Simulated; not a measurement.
A set of related cells and their Ge–Ge–Ge angle.

Cell A: a sheet of composition Ge2 laid out as a (111) plane of Ge (diamond, Fd-3m), 2 atoms, hexagonal cell of 4.07 Å (14.4 Å²), symmetry P-3m1, 0.7 Å thick under 16 Å of vacuum, in-plane vectors held at the crystal's; planes from bottom to top: Ge × 2; all atoms within 0.5 Å of the crystal's sites, so no reconstruction, which faces of such crystals often take at lower energy; a model cell; spin state with PBE: run without spin, k-point mesh 8×8×1.
```
CELL_PARAMETERS angstrom
      4.07385     0.00000     0.00000
     -2.03693     3.52806     0.00000
      0.00000     0.00000    16.69235
ATOMIC_POSITIONS crystal
  Ge 0.33333 0.66667 0.52004
  Ge 0.66667 0.33333 0.47996
```

Cell B: Ge (diamond, Fd-3m), 2 atoms in the cell, a perfect crystal on lattice vectors that match the other cells', k-point mesh 8×8×9 on the run's own vectors.

Plane-wave PAW calculations with the program, its default PAW set. Each column's cells are at rest at that level; cells on a host keep its relaxed lattice. Cells are local rest points, mostly with their start's symmetry. The meshes named are those of the closing points. Atoms count as bonded under 1.18 times the sum of their covalent radii (1.35 for H and a metal); two metal atoms count in their first shell alone, and not where both have two or more other neighbours. Mean, with the range where angles differ.

Values (°):

| system | PBE |
|---|---|
| A | 112.8 |
| B | 109.5 |

With PBE the value of A exceeds that of B by 3.3°.
